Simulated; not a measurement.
Gap of rock salt AlN, (110) cell (AlN held in this type, which need not be the stable form), on one geometry relaxed at PBE.

Values marked by level come from PBE (plane waves to 420 eV, PAW); r2SCAN (plane waves to 500 eV, PAW); HSE06 (plane waves to 420 eV, PAW). Geometries and values that name no level are of the first. Spin–orbit coupling is left out; PBE gaps are too small against experiment. Its k-point mesh 11×8×11, Fermi–Dirac width 0.01 eV. HSE06 ran on meshes of its own (7×5×7); its edges and gaps are taken over the mesh and over extra points off it, mostly where PBE has its edges.

```json
[
 {"level": "PBE", "gap (eV)": "4.44"},
 {"level": "r2SCAN", "gap (eV)": "___"},
 {"level": "HSE06", "gap (eV)": "5.80"}
]
```

Problem. Complete the blanks.

Solution. 
- r2SCAN, gap (eV): 5.28
